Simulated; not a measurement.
## How far PBE and r2SCAN part for Os, strain tensor (xx, yy, zz, yz, xz, xy) = (−0.16, −2.43, −1.93, +0.96, +0.27, +0.64) %

Consider Os in the hcp (Mg type) structure (space group P6_3/mmc, No. 194; a = 2.754 Å, c = 4.347 Å; relaxed with 0.1 eV smearing). Axes: x lies along a and z along c of the hexagonal cell.

(Cell as relaxed with PBE.)

Levels (PAW): PBE (420 eV, no SOC); r2SCAN (500 eV, spin-orbit coupling left out).

Each level relaxes its own structure.

| base | PBE | r2SCAN |
|---|---|---|
| volume per atom | 14.28 Å³ | 14.02 Å³ |
| lattice parameter a | 2.754 Å | 2.738 Å |
| band gap | zero | zero |

It is then changed as follows: strain tensor (xx, yy, zz, yz, xz, xy) = (−0.16, −2.43, −1.93, +0.96, +0.27, +0.64) %, atoms relaxed at fixed cell.

```tsv
quantity	PBE	r2SCAN
energy relative to the base (free energy F)	+54 meV/atom	[?]
stress (xx, yy, zz, yz, xz, xy; compression positive)	(12.4, 25.6, 24.5, -5.8, -1.6, -3.9) GPa	[?]
shortest interatomic distance	2.617 Å	[?]
```

Given the PBE results, estimate those of r2SCAN.


- energy relative to the base (free energy F), r2SCAN: +57 meV/atom
- stress (xx, yy, zz, yz, xz, xy; compression positive), r2SCAN: (13.4, 27.4, 26.4, -6.2, -1.7, -4.2) GPa
- shortest interatomic distance, r2SCAN: 2.601 Å

PBE's energy relative to the base lies 3.0 meV/atom below r2SCAN's; PBE's shortest interatomic distance lies 0.0167 Å above r2SCAN's (0.6 %). Neither level is exact; r2SCAN is the comparison here, not a measurement.

Whether these cells are dynamically stable was not tested. All final runs are without spin polarisation.
